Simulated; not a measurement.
**(ZnTe)6/(CdTe)6 zinc blende (001) superlattice on CdTe -1.0%**

A (001) superlattice of 6 double layers of ZnTe and 6 of CdTe (both in the zinc blende type), in-plane lattice that of CdTe strained by -1 %; the cell holds Zn6Te12Cd6. Offsets are the edge of CdTe less that of ZnTe.

Computed with PBE (plane waves to 420 eV, PAW). Scalar-relativistic, without spin–orbit coupling; with elements this heavy it can move edges by tenths of an eV. Its k-point mesh 5×5×1, Fermi–Dirac width 0.01 eV.

- period = 37.36 Å
- in-plane lattice vector = 4.633 Å
- strain of bulk ZnTe held on this lattice, in plane and along the normal = +6.02 %, then -6.72 %
- strain of bulk CdTe held on this lattice, in plane and along the normal = -0.99 %, then +1.28 %
- PBE gap of the superlattice over the mesh and listed points off it = 0.61 eV
- valence offset, CdTe less ZnTe (PBE) = -0.18 eV
- conduction offset, CdTe less ZnTe (PBE) = -0.17 eV
- alignment (PBE) = type II (staggered)

```yaml
crystal:
  lattice:
    - [4.63298, 0.00000, 0.00000]
    - [0.00000, 4.63298, 0.00000]
    - [0.00000, 0.00000, 37.36084]
  atoms:
    - { symbol: Zn, position: [0.00000, 0.00000, 0.00326] }
    - { symbol: Te, position: [0.50000, 0.00000, 0.04192] }
    - { symbol: Zn, position: [0.50000, 0.50000, 0.08045] }
    - { symbol: Te, position: [0.00000, 0.50000, 0.11899] }
    - { symbol: Zn, position: [0.00000, 0.00000, 0.15747] }
    - { symbol: Te, position: [0.50000, 0.00000, 0.19595] }
    - { symbol: Zn, position: [0.50000, 0.50000, 0.23443] }
    - { symbol: Te, position: [0.00000, 0.50000, 0.27291] }
    - { symbol: Zn, position: [0.00000, 0.00000, 0.31145] }
    - { symbol: Te, position: [0.50000, 0.00000, 0.34998] }
    - { symbol: Zn, position: [0.50000, 0.50000, 0.38864] }
    - { symbol: Te, position: [0.00000, 0.50000, 0.42690] }
    - { symbol: Cd, position: [0.00000, 0.00000, 0.47193] }
    - { symbol: Te, position: [0.50000, 0.00000, 0.51668] }
    - { symbol: Cd, position: [0.50000, 0.50000, 0.56150] }
    - { symbol: Te, position: [0.00000, 0.50000, 0.60630] }
    - { symbol: Cd, position: [0.00000, 0.00000, 0.65113] }
    - { symbol: Te, position: [0.50000, 0.00000, 0.69595] }
    - { symbol: Cd, position: [0.50000, 0.50000, 0.74077] }
    - { symbol: Te, position: [0.00000, 0.50000, 0.78560] }
    - { symbol: Cd, position: [0.00000, 0.00000, 0.83040] }
    - { symbol: Te, position: [0.50000, 0.00000, 0.87522] }
    - { symbol: Cd, position: [0.50000, 0.50000, 0.91997] }
    - { symbol: Te, position: [0.00000, 0.50000, 0.96500] }
```
